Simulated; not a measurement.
Subject: the formation energy of SiGe (R-3m) from the elements. Reaction: Si (diamond) + Ge (diamond) → SiGe (R-3m). Negative: the products are lower in energy. The value is per atom of the solid.

SiGe (R-3m), 4 atoms in the cell; this is a structure built by hand that this text hasn't matched to a measured one, k-point mesh 10×10×10 on the run's own vectors.
```xyz
4
Lattice="-1.9806 3.4305 0.0000 -3.9612 0.0000 0.0000 -1.9806 1.1435 6.4745" Properties=species:S:1:pos:R:3 pbc="T T T"
Si    -5.9417     3.4305     3.6106
Si    -1.9806     1.1435     2.8639
Ge    -1.9806     1.1435     0.4381
Ge    -5.9417     3.4305     6.0364
```

Si (diamond, Fd-3m), 2 atoms in the cell, k-point mesh 10×10×10 on the run's own vectors. Conventional cell: a = 5.4697 Å, b = 5.4697 Å, c = 5.4697 Å, α = 90.00°, β = 90.00°, γ = 90.00°.

Ge (diamond, Fd-3m), 2 atoms in the cell, k-point mesh 10×10×10 on the run's own vectors. Conventional cell: a = b = c = 5.762 Å, α = β = γ = 90.00°.

Computed with an electronic-structure code (plane waves, PAW), its PAW set soft_1, cutoff 420 eV. The structures are at rest with PBE; other levels are single points on them. HSE06 runs on coarser k-point meshes, mended by the PBE difference between the two meshes. Neutral cells; Fermi-Dirac smearing of at most 0.05 eV in the solids, energies taken to zero width. The lattices are those relaxed with PBE, so at other levels the solids can be strained, which adds to the spread. A dispersion term (D3(BJ), or D4 for r2SCAN) was computed beside these levels and is taken off wherever the name lacks it. Static lattices, no vibrational contributions.

Question: Predict the value from HSE06.

Answer: 0.02 eV/atom, for Si (diamond) + Ge (diamond) → SiGe (R-3m).

Question: What do the other levels give, and how wide is the spread?

Answer: 
| Level | value (eV/atom) | less HSE06 |
|---|---|---|
| PBE | 0.02 | 0.00 |

The levels span only 0.00 eV/atom, too little to tell them apart.

The program is a code for electronic structure.
